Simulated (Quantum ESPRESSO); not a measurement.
Quantum ESPRESSO 7.5, DFT, PBE, plane waves, SSSP 1.1.2 efficiency PBE: Fe(100) slab of 3 layers, 1x1, unrelaxed, 3 atoms, spin-polarised from a ferromagnetic start (nspin = 2, starting_magnetization 0.3 on Fe). Basis and mesh were picked for this test and aren't claimed converged.

| Property | Result |
|---|---|
| cell | 2.87, 2.87, 14.87 Å; 90, 90, 90° |
| task | scf |
| k mesh | 7×7×1 |
| ecutwfc | 45 Ry |
| ecutrho | 360 Ry |
| occupations | smearing |
| smearing | mv |
| degauss | 0.02 Ry |
| conv_thr | 3e-09 Ry |
| tprnfor | true |
| tstress | false |
| k-point pools (-nk) | 8 |
| diagonalization | david (default) |
| k-points computed (for each spin) | 10 |
| bands | 29 |
| electrons | 48 |
| G-vectors of the density | 95205 |
| FFT grid | 36×36×180 |
| symmetry operations | 16 |

Settings of this run: mixing_mode = TF, mixing_beta = 0.1, mixing_ndim = 8; 8 ranks.

```tsv
SCF iteration	band solver's avg # of iterations (first pass)	estimated scf accuracy (Ry)
1	2.0	1.67442798
2	1.0	0.89827012
3	1.0	0.60375058
4	2.7	0.18372032
5	2.0	0.13961844
6	1.8	0.14731295
7	2.5	0.19170127
8	1.0	0.18220682
9	1.2	0.07604195
10	2.6	0.05536823
11	3.5	0.27012272
12	1.2	0.18882310
13	1.0	0.19574455
14	3.6	0.02959073
…	…	…
24	4.8	0.00833232
25	3.6	0.00110039
26	2.2	0.00070413
27	2.0	0.00063805
28	3.1	0.00112405
29	3.4	0.00043765
30	4.3	0.00228776
31	4.1	0.00006915
…	…	…
39	3.8	0.00000053
40	2.3	0.00000042
41	3.0	0.00000044
42	3.2	0.00000009
43	2.9	0.00000002
44	1.9	0.00000002
45	3.9	0.00000004
46	3.1	2.0E-09
```

It converged after 46 SCF iterations.

Task: The cycle is slow. Which setting should be changed?

Result: One answer among several that fit: mixing_beta = 0.7 (23 SCF iterations) or mixing_beta = 1 (23 SCF iterations), all else kept. The other changes of this size gave: mixing_beta = 0.4 (27); mixing_beta = 0.2 (38); mixing_mode = local-TF (43); mixing_mode = plain (51). With more settings changed, the fewest of all runs of this system: mixing_mode = plain (default), mixing_beta = 0.7 (default) (15). The first change moves the result by: energy under 0.001 meV/atom, forces (largest component) 0.22 meV/Å, absolute magnetization equal as printed. Counts are of single runs.
